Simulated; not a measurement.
Consider AlB2 (space group P6/mmm, No. 191; a = 3.008 Å, c = 3.290 Å).

(Cell as relaxed with PBE.)

Levels (PAW): PBE (420 eV, no SOC); PBEsol (420 eV, without spin-orbit coupling).

Each level relaxes its own structure.

| quantity | PBE | PBEsol |
|---|---|---|
| volume per atom | 8.59 Å³ | (withheld) |
| lattice parameter a | 3.008 Å | (withheld) |
| lattice parameter c | 3.290 Å | (withheld) |
| band gap | zero | (withheld) |

Q: Given the PBE results, estimate those of PBEsol.

A: 
- volume per atom, PBEsol: 8.47 Å³
- lattice parameter a, PBEsol: 2.998 Å
- lattice parameter c, PBEsol: 3.264 Å
- band gap, PBEsol: zero

PBE's volume per atom lies 0.12 Å³ above PBEsol's (1.5 %); PBE's lattice parameter a lies 0.010 Å above PBEsol's (0.3 %); PBE's lattice parameter c lies 0.026 Å above PBEsol's (0.8 %); the two agree on the band gap. Neither level is exact; PBEsol is the comparison here, not a measurement.

Stability against distortions was not tested. All final runs are without spin polarisation. An odd electron count without spin: AlB2.
